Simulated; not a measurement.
## SnTe (model structure, started from the wurtzite type, P6₃mc, No. 186, 4 atoms in the cell): band gap by level of theory

No measured value is used here.

```
level (code)           value (eV)  cell (Å³/atom)
---------------------  ----------  --------------
r²SCAN              0.61           40.88
r²SCAN+rVV10        0.42           39.78
G0W0@PBEsol         0.91           41.04
```

Computed values are for a static lattice. Levels without +SOC have no spin–orbit coupling; where heavier elements are present it shifts gaps, mostly down, and can invert bands.  G0W0@PBEsol: filled d or f shells below the valence bands can shift G0W0 gaps through exchange with them, which wasn't tested here. Values are at the level's own equilibrium cell; G0W0@PBEsol at the PBEsol cell. The program's density-functional and Hartree–Fock values are scalar-relativistic unless marked +SOC, with PAW data made under PBE.

On relaxation the cell left the wurtzite shape: its Sn–Te layers flattened and moved closer together along c, so these aren't gaps of ordinary tetrahedral wurtzite.

A model structure was made by putting elements into a prototype or built by hand; it is no filed structure, need not be a known phase, and can be a saddle point held by its symmetry.

The program is a first-principles code.
